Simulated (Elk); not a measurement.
A self-consistent single point of CsCaBr3 (Pm-3m, 5 atoms in the cell) with Elk.

Level of theory: PBEsol, all-electron FP-LAPW, Elk's shipped species files, default APW+lo basis (Elk).

The change in words: lattice scaled by 0.98. Reference geometry:
```yaml
crystal:
  lattice:
    - [5.58365, 0.00000, 0.00000]
    - [0.00000, 5.58365, 0.00000]
    - [0.00000, 0.00000, 5.58365]
  atoms:
    - { symbol: Cs, position: [0.00000, 0.00000, 0.00000] }
    - { symbol: Ca, position: [0.50000, 0.50000, 0.50000] }
    - { symbol: Br, position: [0.50000, 0.00000, 0.50000] }
    - { symbol: Br, position: [0.00000, 0.50000, 0.50000] }
    - { symbol: Br, position: [0.50000, 0.50000, 0.00000] }
```

Reference input (self-consistent single point, DFT, PBEsol, all-electron FP-LAPW, Elk's shipped species files, default APW+lo basis): xctype = 22; stype = 0; swidth = 0.0001 Ha; ngridk = 3 3 3; maxscl = 100. This run's input differs from it in these lines:

```diff
@@ -16,3 +16,3 @@
 scale
-  10.55156928
+  10.34053789
```

Output (repeated stretches shortened):

```
│ Self-consistent loop started │
│ Loop number : 1 │
 total energy                :     -16300.5415106
│ Loop number : 2 │
 total energy                :     -16300.3849807
RMS change in Kohn-Sham potential (target) :   0.1933148925     (  0.1000000000E-05)
Absolute change in total energy (target)   :   0.1565299292     (  0.1000000000E-03)
│ Loop number : 3 │
 total energy                :     -16298.0571790
RMS change in Kohn-Sham potential (target) :   0.1669484036     (  0.1000000000E-05)
Absolute change in total energy (target)   :    2.366934168     (  0.1000000000E-03)
│ Loop number : 4 │
   [... lines left out ...]
Absolute change in total energy (target)   :    41.67278654     (  0.1000000000E-03)
│ Loop number : 98 │
 total energy                :     -16279.4391315
RMS change in Kohn-Sham potential (target) :   0.1271891468E-01 (  0.1000000000E-05)
Absolute change in total energy (target)   :    16.82327383     (  0.1000000000E-03)
│ Loop number : 99 │
 total energy                :     -16279.4735695
RMS change in Kohn-Sham potential (target) :   0.1229361196E-01 (  0.1000000000E-05)
Absolute change in total energy (target)   :    4.171380534     (  0.1000000000E-03)
│ Loop number : 100 │
Reached self-consistent loops maximum

Energies :
 Fermi                       :     0.615115849158E-01
 total energy                :     -16279.7072849

Density of states at Fermi energy :   0.9097492911E-05
 (states/Hartree/unit cell)

Estimated indirect band gap :   0.1796032360
 from k-point      4 to k-point      1
Estimated direct band gap   :   0.1805038694
 at k-point      1

Charges :
 core                        :    100.0000000
 valence                     :    80.00000000
 interstitial                :    8.020354755
 muffin-tins (core leakage)
  species :    1 (Cs)
   atom    1                 :    53.01990201     (  0.1234730836E-04)
  species :    2 (Ca)
   atom    1                 :    18.31725670     (  0.1993904242E-07)
  species :    3 (Br)
   atom    1                 :    33.54749551     (  0.2356275030E-04)
   atom    2                 :    33.54749551     (  0.2356275030E-04)
   atom    3                 :    33.54749551     (  0.2356275030E-04)
 total in muffin-tins        :    171.9796452
 total calculated charge     :    179.9710995
 total charge                :    180.0000000
 error                       :   0.2890046228E-01

│ Self-consistent loop stopped │
```

The run ended unconverged after 100 iterations, with the total energy and the potential still changing by far more than their targets, so the printed energy, gap and charges are no results for this crystal. The reference geometry converged in 16 iterations with the same settings, so the failure is one of the self-consistent loop and says nothing about the compressed crystal's stability. 

The starting cell comes from a database of computed structures (which also holds hypothetical and non-ambient phases and stackings), without a prior relaxation at this level. Its lattice was rescaled by a random factor within 2.5 % of one. For this run, on top of that: lattice scaled by 0.98. Values depend on the basis (sphere radii, cutoffs, local orbitals), which need not be converged.

Cost on one core of a shared machine: roughly 60 s.
